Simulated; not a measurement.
Take BeTe in the zinc blende structure (space group F-43m, No. 216; a = 5.6635 Å) as the base. Axes: x, y, z lie along the cube axes.

Computed with PBE, without spin-orbit coupling.

For the base:

| Quantity | Result |
|---|---|
| Electron mass | 1.9 mₑ along k, 0.26 mₑ across (at X) |
| Valence-band top at Γ | 0.00, 0.00, 0.00 eV |
| Shortest interatomic distance | 2.452 Å |

Modification: tensile biaxial strain of 1.50 % in the plane normal to [001], as in epitaxy on a mismatched substrate; the out-of-plane cell vector and the atoms relax.

Question: Predict the new electron mass.

Answer: The electron mass becomes 2.2 mₑ along k, 0.27 mₑ across (at X) (base: 1.9 mₑ along k, 0.26 mₑ across (at X)).

Question: Predict the new valence-band top at Γ.

Answer: The valence-band top at Γ (three highest levels, from the VBM) changes from 0.00, 0.00, 0.00 eV to 0.00, -0.13, -0.13 eV.

Question: Predict the new shortest interatomic distance.

Answer: The shortest interatomic distance rises by 0.0154 Å to 2.468 Å.

Spin-orbit coupling, missing from the scalar runs, can matter with Te. The levels and masses belong to the bands next to the band gap. Effective masses come from finite differences of ±0.01 Å⁻¹. Along k means along the line from Γ to the band edge. Whether these cells are dynamically stable was not tested.
